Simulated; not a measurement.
# anatase TiO2 (0 0 1) on silicon (0 0 1) (film strained to the substrate, started from cuts of the bulks and a machine-learned relaxation; metallic at this level, with no gap by band count; slabs Si12 and Ti8O16, both on their formulas)

A periodic stack without vacuum, anatase TiO2 (0 0 1) on silicon (0 0 1) (film strained to the substrate, started from cuts of the bulks and a machine-learned relaxation; metallic at this level, with no gap by band count; slabs Si12 and Ti8O16, both on their formulas): substrate slab Si12, film Ti8O16, surface cells [[1, 0], [1, 1]] and [[0, 1], [-1, 0]], film strained by +1.8 and +1.8 %, outermost planes Si/Si and O/O as cut, which need not be the usual terminations.

The start was prepared with a machine-learned potential, and the result is one local minimum, with the in-plane cell held and forces under 0.04 eV/Å; the film can end far from its bulk form.

Methods: PBE (plane waves to 420 eV, PAW); HSE06 (plane waves to 420 eV, PAW). Geometries and values that name no level are of the first. Spin–orbit coupling is left out; PBE gaps are too small against experiment. Its k-point mesh 6×6×1, Fermi–Dirac width 0.05 eV. HSE06 ran on meshes of its own (6×6×6, 4×4×2); its edges and gaps are taken over the mesh and over extra points off it, mostly where PBE has its edges.

The interface area comes out as 15.0 Å², the period comes out as 35.55 Å and the heights between the nearest atoms of the two slabs at the two interfaces comes out as 1.66 and 1.67 Å. The Si–Ti contacts across the interfaces within 1.22 times the sum of covalent radii comes out as 4, mean 3.07 Å. The O–Si contacts across the interfaces within 1.22 times the sum of covalent radii is 2, mean 1.73 Å, the PBE gap of the stack on the mesh, by band count comes out as none or nearly none, so that the stack is metallic at this level and the Fermi level over the substrate's valence edge (PBE) is +0.27 eV. The valence offset, film less substrate (PBE) is -2.32 eV. The conduction offset (PBE) is -0.96 eV, the valence offset, film less substrate (HSE06 edges on the PBE line-up) is -2.97 eV and the conduction offset (HSE06 edges on the PBE line-up) is -0.70 eV. In PBE the film's conduction edge thus lies below the substrate's valence edge (silicon's PBE gap is only 0.61 eV), which lets charge cross the interfaces and favours a metallic stack. With the HSE06 edges this overlap is gone, so the metallic state and the line-up may owe part to PBE's small gaps. The spin-polarised check at this geometry is keeps a moment, energy 0.00 eV and the levels of the stack inside the substrate's PBE gap at the listed points (of the film's bands or of the interfaces) is 9.

```
CELL_PARAMETERS angstrom
      3.86780    -0.00013     0.05154
     -0.00109     3.86603     0.12564
      1.45445     1.17139    35.63416
ATOMIC_POSITIONS crystal
  Si 0.22276 0.01787 0.05792
  Si 0.73837 0.82507 0.02679
  Si 0.68380 0.45517 0.13557
  Si 0.20302 0.49277 0.09717
  Si 0.14541 0.91020 0.21234
  Si 0.66458 0.93221 0.17397
  Si 0.60703 0.36365 0.28911
  Si 0.12617 0.38707 0.25074
  Si 0.06865 0.80378 0.36597
  Si 0.58781 0.84060 0.32754
  Si 0.53311 0.45691 0.43725
  Si 0.04909 0.27850 0.40519
  Ti 0.00064 0.27303 0.50268
  Ti 0.40408 0.15421 0.69911
  O  0.89864 0.14743 0.70954
  O  0.99752 0.77466 0.50869
  O  0.50983 0.29865 0.48393
  O  0.97510 0.24485 0.55469
  Ti 0.43609 0.69242 0.63321
  Ti 0.96991 0.73831 0.56734
  O  0.46464 0.73177 0.57601
  O  0.43154 0.18812 0.64286
  O  0.94222 0.70114 0.62131
  O  0.40943 0.66062 0.68799
  Ti 0.87115 0.11340 0.76507
  Ti 0.27117 0.99887 0.96139
  O  0.76174 0.97491 0.97981
  O  0.86543 0.60696 0.77614
  O  0.37616 0.11999 0.75459
  O  0.84244 0.07969 0.82127
  Ti 0.30586 0.53322 0.89680
  Ti 0.83718 0.57410 0.83096
  O  0.33160 0.56661 0.84279
  O  0.29794 0.02656 0.90934
  O  0.80875 0.53927 0.88808
  O  0.27406 0.49741 0.95533
```
